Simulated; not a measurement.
**Mg2FeH6, pressure series**

Consider Mg₂FeH₆ (space group Fm-3m, No. 225; a = 6.359 Å; non-magnetic).

Cell and atoms are relaxed at each pressure.

All numbers come from r2SCAN, no spin-orbit coupling.

```csv
pressure (GPa),volume per atom (Å³/atom)
-2,7.320
-1,7.229
0,7.143
1.8,7.000
9,6.535
18,6.107
30,?
45,5.295
60,4.995
```

Fit the third-order Birch–Murnaghan form P(V) = (3B₀/2)[(V₀/V)^(7/3) − (V₀/V)^(5/3)]·[1 + (3/4)(B₀′ − 4)((V₀/V)^(2/3) − 1)] (squares taken in P) to the rows shown and predict the withheld row.

Least squares on the printed values gives V₀ = 7.143 Å³/atom, B₀ = 85.4 GPa, B₀′ = 3.8; this predicts 5.686 Å³/atom, and the run gives 5.686 Å³/atom, in agreement.

Load acts through the strain it causes; cell and atoms are relaxed under it. No phonon test of stability was made. No other phases were tried under pressure. Starting moments died away, wholly or in part, for the base; another magnetic solution may exist. The final runs are not spin-polarised.
